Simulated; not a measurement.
The parent structure is WS₂ in the 2H-MoS2 type structure (space group P6_3/mmc, No. 194; a = 3.115 Å, c = 11.773 Å; layered, stacked along the Cartesian z axis).

Levels (PAW): PBEsol-D3(BJ) (420 eV, no SOC); r2SCAN (500 eV, spin-orbit coupling left out).

Its gap is 0.65 eV with PBEsol-D3(BJ) and 0.81 eV with r2SCAN.

Perturbation: every W is replaced by Mo, then cell and atoms are relaxed.

With PBEsol-D3(BJ) the gap becomes 0.52 eV.

Task: If the r2SCAN correction stayed the same, what would the r2SCAN gap be, and what does the r2SCAN run give?

Result: A rigid correction of +0.16 eV gives 0.68 eV. The r2SCAN run gives 0.68 eV, so the two effects roughly add.

Single points use the geometry relaxed with PBEsol-D3(BJ). With W present, leaving out spin-orbit coupling can change the band edges. Whether these cells are dynamically stable was not tested.
